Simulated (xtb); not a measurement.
xtb 6.7.1, GFN2-xTB: CC1(C)c2ccccc2-c2ccc(-c3sc(-c4c5ccccc5cc5ccccc45)c4c3OCCO4)cc21, 64 atoms. The geometry is a generated start, not checked to be a minimum at this level.

| Property | Value |
|---|---|
| run flags | --ohess |
| method | GFN2-xTB |
| --acc | 0.01 |
| --etemp (K) | 300 (default) |
| detailed input (--input) | none: broydamp=0.4 (default) |
| basis functions | 184 |
| valence electrons | 184 |

Hardware: AMD EPYC (Zen 5), 96 cores on 1 socket, no SMT, 12 L3 cache groups; 94 cores' worth of CPU time may be used.

Run on 16 threads, 1 BLAS thread, it takes 4.6 s from launch to exit:

```bash
OMP_NUM_THREADS=16 OPENBLAS_NUM_THREADS=1 xtb in.xyz --gfn 2 --ohess --acc 0.01 -P 16 --norestart
```

From its output:

```
          program call               : xtb in.xyz --gfn 2 --ohess --acc 0.01 -P 16 --norestart
          omp threads                :                    16
          :  # basis functions                 184          :
          :  # electrons                       184          :
          :  Hamiltonian                  GFN2-xTB          :
          :  restarted?                      false          :
          :  electronic temp.          300.0000000     K    :
          :  accuracy                    0.0100000          :
          :  Broyden damping             0.4000000          :
   *** convergence criteria satisfied after 18 iterations ***
          :   optimization level            normal          :
   *** GEOMETRY OPTIMIZATION CONVERGED AFTER 68 ITERATIONS ***
   *** convergence criteria satisfied after 3 iterations ***
SCC accuracy         :   0.30000
...
 SCC (total)                   0 d,  0 h,  0 min,  0.061 sec
 SCC setup                      ...        0 min,  0.000 sec (  0.167%)
 Dispersion                     ...        0 min,  0.001 sec (  1.593%)
 classical contributions        ...        0 min,  0.000 sec (  0.071%)
 integral evaluation            ...        0 min,  0.002 sec (  3.264%)
 iterations                     ...        0 min,  0.053 sec ( 88.066%)
 molecular gradient             ...        0 min,  0.004 sec (  6.392%)
 printout                       ...        0 min,  0.000 sec (  0.428%)
...
 total:
 * wall-time:     0 d,  0 h,  0 min,  4.610 sec
 *  cpu-time:     0 d,  0 h,  1 min, 11.155 sec
 * ratio c/w:    15.435 speedup
 SCF:
 * wall-time:     0 d,  0 h,  0 min,  0.061 sec
 *  cpu-time:     0 d,  0 h,  0 min,  0.975 sec
 * ratio c/w:    15.981 speedup
 ANC optimizer:
 * wall-time:     0 d,  0 h,  0 min,  2.721 sec
 *  cpu-time:     0 d,  0 h,  0 min, 43.086 sec
 * ratio c/w:    15.835 speedup
 analytical hessian:
 * wall-time:     0 d,  0 h,  0 min,  1.806 sec
 *  cpu-time:     0 d,  0 h,  0 min, 26.931 sec
 * ratio c/w:    14.910 speedup
```

Times are wall-clock medians of two to five runs, from launch to exit, with nothing else on the machine. Processes are pinned to neighbouring cores unless said otherwise. The times hold for this build (conda-forge: gfortran, OpenMP (GNU), OpenBLAS with its own threads). Scratch files lie in a memory file system.

Read the timing block: which change would cut the largest part, on the same cores and with the result kept within 1.0 meV/atom in energy, 2.0 cm⁻¹ in frequencies (largest shift)?

The largest part is geometry optimisation, 59 % of the time from launch to exit. One change that relieves it (others may too): going from acc = 0.01 to acc = 10, the fastest among the values tried that keep the result: 4.6 s to 3.2 s (1.5× as fast). The largest move is in geometry optimisation: 2.7 s to 1.4 s. SCC iterations of the first single point go from 18 to 10. These two results differ by: energy under 0.001 meV/atom, frequencies (largest shift) 0.19 cm⁻¹. Others tried: acc = 1 (default) (3.6 s); acc = 1 (default), detailed_input = $hess;  sccacc=0.05; $end (4.0 s). Repeats scatter by up to 5 %.
